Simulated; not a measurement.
K2Te, pressure series

The parent structure is K2Te in the anti-fluorite structure (space group Fm-3m, No. 225; a = 8.091 Å).

Cell and atoms are relaxed at each pressure.

All numbers come from PBEsol/PAW, no spin-orbit coupling.

```json
[
 {"pressure (GPa)": "-2", "volume per atom (Å³/atom)": "55.879"},
 {"pressure (GPa)": "-1", "volume per atom (Å³/atom)": "48.025"},
 {"pressure (GPa)": "0", "volume per atom (Å³/atom)": "44.138"},
 {"pressure (GPa)": "0.3", "volume per atom (Å³/atom)": "43.265"},
 {"pressure (GPa)": "0.7", "volume per atom (Å³/atom)": "42.220"},
 {"pressure (GPa)": "3", "volume per atom (Å³/atom)": "37.996"},
 {"pressure (GPa)": "5", "volume per atom (Å³/atom)": "35.552"},
 {"pressure (GPa)": "7.5", "volume per atom (Å³/atom)": "?"},
 {"pressure (GPa)": "10", "volume per atom (Å³/atom)": "31.637"}
]
```

Problem. Fit the third-order Birch–Murnaghan form P(V) = (3B₀/2)[(V₀/V)^(7/3) − (V₀/V)^(5/3)]·[1 + (3/4)(B₀′ − 4)((V₀/V)^(2/3) − 1)] (squares taken in P) to the rows shown and predict the withheld row.

Solution. Least squares on the printed values gives V₀ = 44.150 Å³/atom, B₀ = 14.3 GPa, B₀′ = 4.4; this predicts 33.332 Å³/atom, and the run gives 33.342 Å³/atom, 0.010 higher.

Load acts through the strain it causes; cell and atoms are relaxed under it. No phonon test of stability was made. Competing high-pressure phases were not computed.
